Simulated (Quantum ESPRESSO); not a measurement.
## Quantum ESPRESSO run on AlFe (Pm-3m, 2 atoms in the cell): self-consistent single point

Computed with PBE, GBRV 1.5 ultrasoft (PBE) pseudopotentials (plane waves; Quantum ESPRESSO).

The input file:

```fortran
&CONTROL
    calculation = 'scf'
    prefix = 'run'
    outdir = './tmp'
    pseudo_dir = './'
    tprnfor = .true.
    tstress = .true.
/
&SYSTEM
    ibrav = 0
    nat = 2
    ntyp = 2
    ecutwfc = 50
    ecutrho = 400
    occupations = 'smearing'
    smearing = 'cold'
    degauss = 0.019992
    nspin = 2
    starting_magnetization(2) = 0.250
/
&ELECTRONS
    conv_thr = 1.0e-11
    mixing_beta = 0.2
/
ATOMIC_SPECIES
Al    26.9815  al_pbe_v1.uspp.F.UPF
Fe    55.8450  fe_pbe_v1.5.uspp.F.UPF
ATOMIC_POSITIONS {bohr}
Al    0.0000000000    0.0000000000    0.0000000000
Fe    2.6738301855    2.6738301855    2.6738301855
K_POINTS {automatic}
12 12 12  0 0 0
CELL_PARAMETERS {bohr}
   5.3476603710     0.0000000000     0.0000000000
   0.0000000000     5.3476603710     0.0000000000
   0.0000000000     0.0000000000     5.3476603710
```

Log, with long lists cut:

```
     Message from routine setup:
     using ibrav=0 with symmetry is DISCOURAGED, use correct ibrav instead
     G-vector sticks info
     --------------------
     sticks:   dense  smooth     PW     G-vecs:    dense   smooth      PW
     Sum         901     441    145                20479     7153    1357

     bravais-lattice index     =            0
     lattice parameter (alat)  =       5.3477  a.u.
     unit-cell volume          =     152.9296 (a.u.)^3
     number of atoms/cell      =            2
     number of atomic types    =            2
     number of electrons       =        19.00
     number of Kohn-Sham states=           14
     kinetic-energy cutoff     =      50.0000  Ry
     charge density cutoff     =     400.0000  Ry
     scf convergence threshold =      1.0E-11
     mixing beta               =       0.2000
     number of iterations used =            8  plain     mixing
     Exchange-correlation=  SLA  PW   PBX  PBC
                           (   1   4   3   4   0   0   0)

     crystal axes: (cart. coord. in units of alat)
               a(1) = (   1.000000   0.000000   0.000000 )
               a(2) = (   0.000000   1.000000   0.000000 )
               a(3) = (   0.000000   0.000000   1.000000 )

     reciprocal axes: (cart. coord. in units 2 pi/alat)
               b(1) = (  1.000000  0.000000  0.000000 )
               b(2) = (  0.000000  1.000000  0.000000 )
               b(3) = (  0.000000  0.000000  1.000000 )

     ./al_pbe_v1.uspp.F.UPF
     Pseudo is Ultrasoft + core correction, Zval =  3.0
     Using radial grid of  893 points,  3 beta functions with:
     Q(r) pseudized with  8 coefficients,  rinner =    0.900   0.900   0.900
                                                       0.900   0.900

     ./fe_pbe_v1.5.uspp.F.UPF
     Pseudo is Ultrasoft + core correction, Zval = 16.0
     Using radial grid of  861 points,  6 beta functions with:
     Q(r) pseudized with  8 coefficients,  rinner =    1.000   1.000   1.000
                                                       1.000   1.000

     atomic species   valence    mass     pseudopotential
     Al                3.00    26.98150     Al( 1.00)
     Fe               16.00    55.84500     Fe( 1.00)

     Starting magnetic structure
     atomic species   magnetization
     Al              0.000
     Fe              0.250

     48 Sym. Ops., with inversion, found

   Cartesian axes

     site n.     atom                  positions (alat units)
         1        Al     tau(   1) = (   0.0000000   0.0000000   0.0000000  )
         2        Fe     tau(   2) = (   0.5000000   0.5000000   0.5000000  )

     number of k points=    84  Marzari-Vanderbilt smearing, width (Ry)=  0.0200
                       cart. coord. in units 2pi/alat
        k(    1) = (   0.0000000   0.0000000   0.0000000), wk =   0.0005787
        k(    2) = (   0.0000000   0.0000000   0.0833333), wk =   0.0034722
        k(    3) = (   0.0000000   0.0000000   0.1666667), wk =   0.0034722
   [... 81 lines left out ...]

     Dense  grid:    20479 G-vectors     FFT dimensions: (  36,  36,  36)

     Smooth grid:     7153 G-vectors     FFT dimensions: (  25,  25,  25)

     Initial potential from superposition of free atoms

     starting charge      17.9975, renormalised to      19.0000

     Self-consistent Calculation

     iteration #  1     ecut=    50.00 Ry     beta= 0.20
     Davidson diagonalization with overlap
     ethr =  1.00E-02,  avg # of iterations =  3.7

     total energy              =    -256.53731400 Ry
     estimated scf accuracy    <       3.11217968 Ry

     total magnetization       =     1.59 Bohr mag/cell
     absolute magnetization    =     2.01 Bohr mag/cell

     iteration #  2     ecut=    50.00 Ry     beta= 0.20
     Davidson diagonalization with overlap
     ethr =  1.00E-02,  avg # of iterations =  2.1

     total energy              =    -257.04496600 Ry
     estimated scf accuracy    <       0.14254138 Ry

     total magnetization       =     1.95 Bohr mag/cell
     absolute magnetization    =     2.26 Bohr mag/cell

     iteration #  3     ecut=    50.00 Ry     beta= 0.20
     Davidson diagonalization with overlap
     ethr =  7.50E-04,  avg # of iterations =  1.7

     total energy              =    -257.06395132 Ry
     estimated scf accuracy    <       0.06010039 Ry

     total magnetization       =     1.95 Bohr mag/cell
     absolute magnetization    =     2.26 Bohr mag/cell

   [... 21 blocks of this kind left out ...]

     iteration # 25     ecut=    50.00 Ry     beta= 0.20
     Davidson diagonalization with overlap
     ethr =  2.87E-13,  avg # of iterations =  2.0

     total energy              =    -257.09560044 Ry
     estimated scf accuracy    <          2.0E-11 Ry

     total magnetization       =     0.72 Bohr mag/cell
     absolute magnetization    =     0.83 Bohr mag/cell

     iteration # 26     ecut=    50.00 Ry     beta= 0.20
     Davidson diagonalization with overlap
     ethr =  1.03E-13,  avg # of iterations =  1.7

     Magnetic moment per site  (integrated on atomic sphere of radius R)
     atom   1 (R=0.357)  charge=  1.2894  magn= -0.0279
     atom   2 (R=0.357)  charge= 14.5444  magn=  0.7583

     End of self-consistent calculation

     Number of k-points >= 100: set verbosity='high' to print the bands.

     the Fermi energy is    14.6641 ev

!    total energy              =    -257.09560046 Ry
     estimated scf accuracy    <          7.0E-12 Ry
     smearing contrib. (-TS)   =       0.00156332 Ry
     internal energy E=F+TS    =    -257.09716377 Ry

     The total energy is F=E-TS. E is the sum of the following terms:
     one-electron contribution =    -156.98246598 Ry
     hartree contribution      =      88.58029482 Ry
     xc contribution           =     -33.69829729 Ry
     ewald contribution        =    -154.99669532 Ry

     total magnetization       =     0.72 Bohr mag/cell
     absolute magnetization    =     0.83 Bohr mag/cell

     convergence has been achieved in  26 iterations

     Forces acting on atoms (cartesian axes, Ry/au):

     atom    1 type  1   force =     0.00000000    0.00000000    0.00000000
     atom    2 type  2   force =     0.00000000    0.00000000    0.00000000

     Total force =     0.000000     Total SCF correction =     0.000000

          total   stress  (Ry/bohr**3)                   (kbar)     P=       92.06
   0.00062580   0.00000000   0.00000000           92.06        0.00        0.00
   0.00000000   0.00062580   0.00000000            0.00       92.06        0.00
   0.00000000   0.00000000   0.00062580            0.00        0.00       92.06

   JOB DONE.
```

The run converged in 26 iterations.

The starting cell comes from a database of computed structures (which also holds hypothetical and non-ambient phases and stackings), without a prior relaxation at this level. Its lattice was rescaled by a random factor within 2.5 % of one. The moments shrank to a small part of their start, a low-spin state that need not be the lowest. With a pressure of about 9 GPa the cell is away from its equilibrium volume at this level.

Cost on one core of a shared machine: roughly 40 s.
